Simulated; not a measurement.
Start of a relaxation of rock-salt ZrN (0 0 1) on zinc-blende InAs (0 0 1) (film strained to the substrate, started from cuts of the bulks and a machine-learned relaxation; slabs As5In6 and N8Zr8, which can lie off the formulas), prepared with a machine-learned potential:

```
CELL_PARAMETERS angstrom
      4.37394     0.00000    -0.03683
      0.00000     4.37394    -0.05351
     -1.33565     0.01517    27.22503
ATOMIC_POSITIONS crystal
  As 0.89852 0.65868 0.05406
  As 0.08467 0.44481 0.32437
  As 0.54698 0.90925 0.20935
  As 0.28295 0.50594 0.59190
  As 0.58185 0.95320 0.44199
  In 0.02397 0.90394 0.15141
  In 0.42304 0.34591 0.08950
  In 0.07166 0.95243 0.38127
  In 0.56766 0.41068 0.26746
  In 0.64986 0.99384 0.57055
  In 0.38872 0.45778 0.48972
  N  0.01367 0.85382 0.77661
  N  0.51290 0.35483 0.77769
  N  0.48999 0.85013 0.69915
  N  0.98386 0.34439 0.69895
  N  0.08248 0.87355 0.95234
  N  0.57405 0.36490 0.95295
  N  0.54905 0.86182 0.87479
  N  0.04783 0.36285 0.87474
  Zr 0.51539 0.85490 0.78155
  Zr 0.01453 0.35443 0.78153
  Zr 0.98540 0.84379 0.68747
  Zr 0.48205 0.34740 0.68721
  Zr 0.58463 0.86819 0.96482
  Zr 0.08053 0.37234 0.96470
  Zr 0.04726 0.86226 0.87035
  Zr 0.54656 0.36170 0.87053
```

These are PBE (plane waves to 420 eV, PAW) values and carry that method's errors. No spin–orbit coupling; the runs are not spin-polarised. Its k-point mesh 7×7×1, Fermi–Dirac width 0.05 eV.

Held fixed: cell quantities a, b, gamma; free forces relaxed under 0.04 eV/Å.

Problem. What does it relax into, and how much energy is released?

Solution. The energy falls by 1.413 eV, and the end has space group P1.

```
CELL_PARAMETERS angstrom
      4.37392     0.00200     0.03910
      0.00003     4.37068    -0.17700
     -0.87140    -0.76566    26.23060
ATOMIC_POSITIONS crystal
  As 0.80399 0.64598 0.06187
  As 0.12275 0.37274 0.33366
  As 0.58908 0.81264 0.21382
  As 0.24298 0.50541 0.58669
  As 0.64935 0.99631 0.46311
  In 0.07299 0.91739 0.15581
  In 0.30622 0.25675 0.07565
  In 0.13084 0.89852 0.39374
  In 0.61426 0.33505 0.27346
  In 0.67860 0.97748 0.57188
  In 0.17920 0.46499 0.48335
  N  0.03293 0.86032 0.77506
  N  0.53295 0.36055 0.77498
  N  0.52335 0.82719 0.69134
  N  0.01885 0.32220 0.69305
  N  0.06072 0.93444 0.95381
  N  0.55433 0.43442 0.95336
  N  0.54625 0.89982 0.86894
  N  0.04644 0.39993 0.87078
  Zr 0.53344 0.86076 0.77651
  Zr 0.03289 0.36210 0.77781
  Zr 0.02103 0.81743 0.67632
  Zr 0.51973 0.32239 0.68497
  Zr 0.56531 0.94584 0.97662
  Zr 0.05821 0.43767 0.96187
  Zr 0.04754 0.89965 0.86976
  Zr 0.54581 0.39979 0.86871
```
